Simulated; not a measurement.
Consider a (001) superlattice of 8 double layers of BeTe and 6 of MgS (both in the zinc blende type), in-plane lattice that of Si; the cell holds Be8Te8Mg6S6; its two interfaces are unlike, and offsets are their mean (MgS held in this type, which need not be the stable form). Offsets are the edge of MgS less that of BeTe.

Methods: PBE (plane waves to 420 eV, PAW); HSE06 (plane waves to 420 eV, PAW). Geometries and values that name no level are of the first. No spin–orbit coupling; with elements this heavy it can move edges by tenths of an eV. Its k-point mesh 6×6×1, Fermi–Dirac width 0.01 eV. HSE06 ran on meshes of its own (5×5×4); its edges and gaps are taken over the mesh and over extra points off it, mostly where PBE has its edges.

Problem. Predict its period, gap and valence offset.

Solution. 
```
Property                                                                                Result
-----------------------------------------------------------------------  ---------------------
period                                                                                 41.25 Å
in-plane lattice vector                                                                3.869 Å
strain of bulk BeTe held on this lattice, in plane and along the normal  -3.39 %, then +2.49 %
strain of bulk MgS held on this lattice, in plane and along the normal   -3.98 %, then +5.03 %
PBE gap of the superlattice over the mesh and listed points off it                     1.31 eV
valence offset, MgS less BeTe (PBE)                                                   -2.24 eV
valence offset, MgS less BeTe (HSE06 edges on the PBE line-up)                        -2.52 eV
```
